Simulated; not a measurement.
Functionals compared on the (0001) surface of W2C in its 1x1 cell (cut with top plane C, bottom plane C), outermost plane spacing 1.18 Å in the ideal cut (one of several cuts of this face), with 1 C a cell over the bulk's ratio, in the program (plane waves, PAW). The structure was relaxed with PBE; the other rows are single points on it. Cutoff 420 eV.

Set-up: 19 atoms, C7W12, 9.6 Å thick at the start (thin: gaps and levels are the slab's own); mesh 8x8x1; 0.1 eV smearing; dipole correction on; all atoms relaxed; symmetry of the start imposed; no spin, no spin-orbit, no U. These notes are the PBE run's.

```tsv
functional	work function of the top face (eV)	rough cost of the single point
PBE	5.69	–
LDA	5.98	around 80 core-seconds (rough)
PBEsol	?	roughly 70 core-seconds
RPBE	5.56	about 70 core-seconds (a rough figure)
```

Problem. Fill in the missing entries.

Solution. 
- PBEsol, work function of the top face (eV): 5.78

The program is an electronic-structure code.
